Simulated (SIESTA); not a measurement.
**Refining one setting for CoPdO2 (R-3m, 4 atoms in the cell)**

```
CELL_PARAMETERS angstrom
      1.41179     0.81510     5.87496
     -1.41179     0.81510     5.87496
      0.00000    -1.63019     5.87496
ATOMIC_POSITIONS crystal
  Co 0.50000 0.50000 0.50000
  Pd 0.00000 0.00000 0.00000
  O  0.88753 0.88753 0.88753
  O  0.11247 0.11247 0.11247
```
Moments meant for the start (each program seeds them in its own way; μB, in the order of the atoms Co Pd O O): 3.0 0.0 0.0 0.0.

Method: GGA PBEsol+U, numerical atomic orbitals DZP, PseudoDojo PBEsol standard norm-conserving potentials (rewritten from UPF to PSML) (SIESTA 5.4.2).

The starting cell comes from a database of computed structures (which also holds hypothetical and non-ambient phases and stackings), without a prior relaxation at this level. Its lattice was rescaled by a random factor within 2.5 % of one. Values carry the incompleteness of an atom-centred basis.

Held fixed: XC.functional = GGA; XC.authors = PBEsol; potentials = PseudoDojo PBEsol standard; PAO.BasisSize = DZP; PAO.EnergyShift = 0.005 Ry; MeshCutoff = 350 Ry; kgrid.MonkhorstPack = 7 7 7; OccupationFunction = MP; OccupationMPOrder = 1; ElectronicTemperature = 136 meV; Spin = polarized; DM.InitSpin = [1 +3.00, 2 +0.00, 3 +0.00, 4 +0.00]; DFTU.ProjectorGenerationMethod = 2; DFTU.CutoffNorm = 0.9; DFTU.FirstIteration = true; DFTU.proj = [Co 1, n=3 2, 3.32 0.00, 0.00 0.00]; MaxSCFIterations = 150; SCF.Mixer.Method = Pulay; SCF.Mixer.Weight = 0.1; SCF.Mixer.History = 6. In every run the free-energy change is the only stopping test: SCF.FreeE.Converge = true; SCF.DM.Converge = false; SCF.H.Converge = false.

ΔF is the free energy per atom less that of the last row (1.0E-06 eV).

All runs start alike and differ only in when they stop.

The series runs over SCF.FreeE.Tolerance = 1.0E-01 eV; 1.0E-02 eV; 1.0E-03 eV; 1.0E-04 eV; 1.0E-05 eV; 1.0E-06 eV.

Q: From which setting on does the pressure stay within 1 GPa of the last one?

A: From SCF.FreeE.Tolerance = 1.0E-04 eV on; the one before it is off by 16 GPa. The value it settles on is 2.2 GPa at this level of theory and with the other settings as held. The three loosest runs stop before the moment has collapsed, so their energies, pressures and forces belong to an unconverged density, not to a second magnetic state. In the three tightest the moments shrank to a small part of their start, a low-spin state that need not be the lowest.

| SCF.FreeE.Tolerance | ΔF (meV/atom) | pressure (GPa) | largest force (eV/Å) | size of the net moment (μB/atom) | iterations |
|---|---|---|---|---|---|
| 1.0E-01 eV | 348.1 | 23.79 | 2.483 | 0.86 | 9 |
| 1.0E-02 eV | 402.2 | 24.44 | 2.561 | 0.86 | 11 |
| 1.0E-03 eV | 328.3 | 18.26 | 1.905 | 0.59 | 29 |
| 1.0E-04 eV | 0.04 | 2.22 | 0.024 | 0.04 | 115 |
| 1.0E-05 eV | 0.04 | 2.22 | 0.024 | 0.04 | 115 |
| 1.0E-06 eV | 0.00 | 2.21 | 0.026 | 0.02 | 137 |
